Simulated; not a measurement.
```yaml
crystal:
  lattice:
    - [3.98289, 0.00000, 0.00000]
    - [0.00000, 5.62693, 0.00000]
    - [0.00000, 0.00000, 28.79112]
  atoms:
    - { symbol: Ge, position: [0.00000, 0.99422, 0.00253] }
    - { symbol: Ge, position: [0.50000, 0.24821, 0.99944] }
    - { symbol: Ge, position: [0.50000, 0.47867, 0.07240] }
    - { symbol: Ge, position: [0.00000, 0.73330, 0.07218] }
    - { symbol: Ge, position: [0.00000, 0.98098, 0.14360] }
    - { symbol: Ge, position: [0.50000, 0.23546, 0.14392] }
    - { symbol: Ge, position: [0.50000, 0.48079, 0.21522] }
    - { symbol: Ge, position: [0.00000, 0.73531, 0.21522] }
    - { symbol: Ge, position: [0.00000, 0.98098, 0.28685] }
    - { symbol: Ge, position: [0.50000, 0.23546, 0.28653] }
    - { symbol: Ge, position: [0.50000, 0.47867, 0.35805] }
    - { symbol: Ge, position: [0.00000, 0.73330, 0.35827] }
    - { symbol: Ge, position: [0.00000, 0.99422, 0.42792] }
    - { symbol: Ge, position: [0.50000, 0.24821, 0.43100] }
    - { symbol: Al, position: [0.50000, 0.50578, 0.50114] }
    - { symbol: As, position: [0.00000, 0.76190, 0.50182] }
    - { symbol: Al, position: [0.00000, 0.01453, 0.57266] }
    - { symbol: As, position: [0.50000, 0.26804, 0.57330] }
    - { symbol: Al, position: [0.50000, 0.51324, 0.64427] }
    - { symbol: As, position: [0.00000, 0.76746, 0.64387] }
    - { symbol: Al, position: [0.00000, 0.01302, 0.71522] }
    - { symbol: As, position: [0.50000, 0.26729, 0.71522] }
    - { symbol: Al, position: [0.50000, 0.51324, 0.78618] }
    - { symbol: As, position: [0.00000, 0.76746, 0.78658] }
    - { symbol: Al, position: [0.00000, 0.01453, 0.85779] }
    - { symbol: As, position: [0.50000, 0.26804, 0.85715] }
    - { symbol: Al, position: [0.50000, 0.50578, 0.92931] }
    - { symbol: As, position: [0.00000, 0.76190, 0.92863] }
```

The numbers are results of PBE (plane waves to 420 eV, PAW), not measurements. Spin–orbit coupling is left out; PBE gaps are too small against experiment. Its k-point mesh 8×6×1, Fermi–Dirac width 0.01 eV.

### Question
This cell holds two materials in layers. Name them, and give its gap.

### Answer
A (110) superlattice of 7 layers of Ge and 7 of AlAs (Ge in the diamond type, AlAs in the zinc blende type), in-plane lattice that of GaAs strained by -2 %; the cell holds Ge14Al7As7; the substrate's cell, relaxed on its own mesh, departs from cubic by 0.1 %.
* **strain of bulk Ge held on this lattice, in plane and along the normal**: -2.23 and -2.33 %, then +1.26 %
* **strain of bulk AlAs held on this lattice, in plane and along the normal**: -1.67 and -1.77 %, then +1.08 %
* **PBE gap of the superlattice over the mesh and listed points off it**: 0.07 eV
